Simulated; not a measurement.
Consider a (111) superlattice of 10 double layers of ZnS and 2 of ZnSe (both in the zinc blende type), in-plane lattice that of ZnS; the cell holds Zn12S10Se2.

Levels used, each named beside its values: PBE (plane waves to 420 eV, PAW); HSE06 (plane waves to 420 eV, PAW). Geometries and values that name no level are of the first. No spin–orbit coupling; PBE gaps are too small against experiment. Its k-point mesh 9×9×1, Fermi–Dirac width 0.01 eV. HSE06 ran on meshes of its own (6×6×1); its edges and gaps are taken over the mesh and over extra points off it, mostly where PBE has its edges.

Q: Predict its period and gap.

A: period: 38.27 Å
in-plane lattice vector: 3.849 Å
strain of bulk ZnSe held on this lattice, in plane and along the normal: -5.04 %, then +3.24 %
PBE gap of the superlattice over the mesh and listed points off it: 1.32 eV
HSE06 gap of the superlattice over the mesh and listed points off it: 2.42 eV
